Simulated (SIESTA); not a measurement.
Convergence study of the k-point mesh for CdTe (R3m, 2 atoms in the cell)

```
CdTe
1.0
    0.00000     3.24972     3.24972
    3.24972     0.00000     3.24972
    3.24972     3.24972     0.00000
Cd Te
1 1
Direct
  0.00444   0.00444   0.00444
  0.25000   0.25000   0.25000
```

Level of theory: SIESTA with GGA PBE, numerical atomic orbitals DZP, PseudoDojo PBE standard norm-conserving potentials (rewritten from UPF to PSML).

Base settings: XC.functional = GGA; XC.authors = PBE; potentials = PseudoDojo PBE standard; PAO.BasisSize = DZP; PAO.EnergyShift = 0.005 Ry; MeshCutoff = 350 Ry; kgrid.MonkhorstPack = 7 7 7; OccupationFunction = FD; ElectronicTemperature = 0.05 eV; MaxSCFIterations = 150.

The second cell is the first with its lattice scaled by 0.98.

Only quantities that move along the ladder and can be compared are tabulated.

Core times come from one kind of shared machine, to one figure; runs under 30 s give none.

The starting cell has typed, rounded lattice constants, without a prior relaxation at this level. Its lattice was rescaled by up to half a per cent. One atom was moved a little off its site on purpose. Spin-orbit coupling is off. Values carry the incompleteness of an atom-centred basis.

| kgrid.MonkhorstPack | free energy less the last step's (meV/atom) | energy of the compressed cell less the first (meV/atom) | pressure (GPa) | gap on the mesh (eV) | core time / last (rough) |
|---|---|---|---|---|---|
| 2 2 2 | 619.95 | 88.62 | 5.20 | 0.834 | – |
| 3 3 3 | 118.98 | 53.37 | 2.61 | 0.936 | – |
| 4 4 4 | 28.39 | 46.08 | 2.06 | 0.965 | – |
| 5 5 5 | 8.11 | 44.23 | 1.93 | 0.974 | – |
| 6 6 6 | 2.62 | 43.76 | 1.89 | 0.978 | – |
| 7 7 7 | 0.94 | 43.64 | 1.89 | 0.979 | 0.2 |
| 8 8 8 | 0.37 | 43.61 | 1.88 | 0.980 | 0.2 |
| 9 9 9 | 0.16 | 43.60 | 1.88 | 0.980 | 0.2 |
| 10 10 10 | 0.07 | 43.61 | 1.88 | 0.980 | 0.3 |
| 11 11 11 | 0.03 | 43.61 | 1.88 | 0.980 | 0.3 |
| 13 13 13 | 0.01 | 43.61 | 1.88 | 0.980 | 0.5 |
| 14 14 14 | 0.00 | 43.61 | 1.88 | 0.980 | 0.5 |
| 15 15 15 | 0.00 | 43.61 | 1.88 | 0.980 | 0.6 |
| 17 17 17 | 0.00 | 43.61 | 1.88 | 0.980 | 0.8 |
| 19 19 19 | 0.00 | 43.61 | 1.88 | 0.980 | 1 |

Coarsest kgrid.MonkhorstPack that holds the energy of the compressed cell less the first within 0.2 meV/atom of the last step, with all finer ones: 6 6 6; the step before is off by 0.61 meV/atom.

Coarsest kgrid.MonkhorstPack that holds the free energy within 5 meV/atom of the last step, with all finer ones: 6 6 6; the step before is off by 8.1 meV/atom.

Coarsest kgrid.MonkhorstPack that holds the pressure within 0.05 GPa of the last step, with all finer ones: 5 5 5; the step before is off by 0.17 GPa.

The energy difference between the two cells stays within 1 meV/atom of the last step's from 5 5 5 on, the total only from 7 7 7 on: much of the error is common to both cells and cancels.
